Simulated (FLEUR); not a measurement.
One setting, the density cutoff Gmax, converged in two ladders on BAs (zinc blende with one atom displaced, hence R3m; 2 atoms in the cell)

```
CELL_PARAMETERS angstrom
      0.00000     2.38283     2.38283
      2.38283     0.00000     2.38283
      2.38283     2.38283     0.00000
ATOMIC_POSITIONS crystal
  B  0.00606 0.00606 0.00606
  As 0.25000 0.25000 0.25000
```

Base method: PBE, all-electron FLAPW (FLEUR), scalar-relativistic valence.

Base settings: Kmax = 4.7 1/bohr; GmaxXC = 18.8 1/bohr; xcFunctional = pbe; jspins = 1; l_soc = F; mode = hist; fermiSmearingEnergy = 0.00073499 Htr; mesh (inpgen div1-3) = 3 3 3; inpgen gamma flag = false; Gmax = 18.8 1/bohr.

**The setting Gmax**

Moved along: GmaxXC.

The mesh stays at the base's, so the ladder's end is converged at best in this setting alone.

Only quantities that move along the ladder and can be compared are tabulated; the gap is left out on so coarse a mesh.

These are the values that this program gave, and no reference: the default basis lacks the next d shell.

| Gmax | free energy less the last step's (meV/atom) |
|---|---|
| 10.3 1/bohr | 4.00 |
| 11.8 1/bohr | -0.92 |
| 14.1 1/bohr | 0.07 |
| 16.4 1/bohr | -0.02 |
| 18.8 1/bohr | 0.00 |
| 21.2 1/bohr | 0.00 |
| 23.5 1/bohr | 0.00 |

Coarsest Gmax that holds the free energy within 1 meV/atom of the last step, with all finer ones: 11.8 1/bohr; the step before is off by 4.0 meV/atom.

**Gmax again, on other steps and with a compressed cell**

Moved along: GmaxXC.

The second cell is the first with its lattice scaled by 0.98. The energy difference between the two only shows how Gmax converges: its size is well above what the stiffness of BAs implies, so it is no measure of the true cost of compression.

The mesh stays at the base's, so the ladder's end is converged at best in this setting alone.

Only quantities that move along the ladder and can be compared are tabulated; the gap is left out on so coarse a mesh.

These are the values that this program gave, and no reference: the default basis lacks the next d shell.

```csv
Gmax,free energy less the last step's (meV/atom),energy of the compressed cell less the first (meV/atom)
9.4 1/bohr,4.24,108.55
10.5 1/bohr,3.84,108.70
11.5 1/bohr,0.20,108.82
13.3 1/bohr,-0.51,108.91
14.9 1/bohr,0.24,108.93
16.3 1/bohr,-0.02,108.92
18.8 1/bohr,0.00,108.93
```

Coarsest Gmax that holds the energy of the compressed cell less the first within 0.2 meV/atom of the last step, with all finer ones: 11.5 1/bohr; the step before is off by 0.23 meV/atom.

Coarsest Gmax that holds the free energy within 1 meV/atom of the last step, with all finer ones: 11.5 1/bohr; the step before is off by 3.8 meV/atom.

The energy difference between the two cells stays within 1 meV/atom of the last step's from 9.4 1/bohr on, the total only from 11.5 1/bohr on: much of the error is common to both cells and cancels.

Two neighbours can agree and both be off: 9.4 1/bohr and 10.5 1/bohr differ by 0.40 meV/atom in the free energy, yet lie 4.24 and 3.84 meV/atom from the last step.

On the base run: the starting cell has typed, rounded lattice constants, without a prior relaxation at this level. Its lattice was rescaled by up to half a per cent. One atom was moved a little off its site on purpose. Values depend on the basis (sphere radii, cutoffs, local orbitals), which need not be converged. In the base run, forces exceed 1 eV/Å.
